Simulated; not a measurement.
Time series of an NVE run of Li3OCl (antiperovskite; a metastable compound), cell Li81Cl27O27, begun in the crystal structure [in the run: it stayed crystalline; density 1.96 g/cm³, volume +2 % from the start crystal's]. Computed with PBE (plane waves, PAW). Free energies are counted from the first row's. On the run's last frame a denser k-mesh moved the forces by 0.002 eV/Å rms, the static pressure by -0.06 GPa and the free energy by -1 meV/atom, which is about how far such values are converged.

```
t (fs)  F − F0 (eV)  E_kin (eV)  P (GPa)
------  -----------  ----------  -------
0.0           0.000       7.940     0.29
42.0         -1.069       9.009     0.15
84.0         -0.085       8.027     0.41
126.0        -0.390       8.328     0.24
168.0        -1.214       9.151     0.03
210.0         0.222       7.719     0.17
252.0        -0.652       8.592     0.06
294.0        -0.488       8.428     0.06
336.0        -0.443       8.383     0.17
378.0        -0.709       8.648     0.01
420.0        -0.683       8.622    -0.04
462.0        -0.322       8.260     0.05
504.0        -0.798       8.737     0.06
546.0        -1.410       9.349    -0.07
588.0        -0.028       7.968     0.15
630.0        -0.347       8.286     0.11
672.0        -0.822       8.762     0.06
714.0        -0.662       8.601     0.01
756.0        -0.931       8.869     0.03
798.0        -0.701       8.640     0.08
840.0        -0.588       8.528    -0.10
882.0        -0.249       8.189     0.10
924.0        -0.968       8.906     0.14
966.0        -1.028       8.966     0.04
1008.0       -0.693       8.632     0.14
1050.0       -0.147       8.087     0.24
1092.0       -0.951       8.888     0.05
1134.0       -0.022       7.964     0.09
1176.0       -0.621       8.558     0.21
1218.0       -0.602       8.542     0.20
1260.0       -1.382       9.316     0.05
1302.0       -1.103       9.041    -0.07
1344.0       -0.305       8.244     0.03
1386.0       -0.388       8.327    -0.11
1428.0       -0.101       8.041     0.05
```

Task: Estimate the mean temperature and pressure of the run and judge its energy conservation.

Result: With 3N − 3 = 402 degrees of freedom, T = 2⟨E_kin⟩/((3N − 3)k_B) = 490 ± 1 K over all steps; mean pressure 0.07 ± 0.02 GPa; F + E_kin drifts by 0.00 meV/atom per ps, negligible against the kinetic energy of 63 meV/atom.
